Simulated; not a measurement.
Base system: TiO2 in the anatase structure (space group I4_1/amd, No. 141; a = 3.799 Å, c = 9.701 Å). Axes: x, y, z lie along a, b, c of the conventional cell.

Calculations: DFT with PBE, PAW potentials and a 420 eV plane-wave cutoff, no SOC.

One thing is altered: tensor shear ε_xz = +0.67 % (engineering shear γ = 0.0134), atoms relaxed at fixed cell.

Problem. Predict the stress tensor and what it implies for the stiffness.

Solution. Stress of the strained cell less that of the base (GPa, compression positive):
```
   0.01    0.00   -0.65
   0.00   -0.05    0.00
  -0.65    0.00    0.00
```

Then −Δσ/γ with γ = 2ε = 0.0134 gives relaxed-ion elastic constants: C55 ≈ 48 GPa.

Whether these cells are dynamically stable was not tested. All final runs are without spin polarisation.
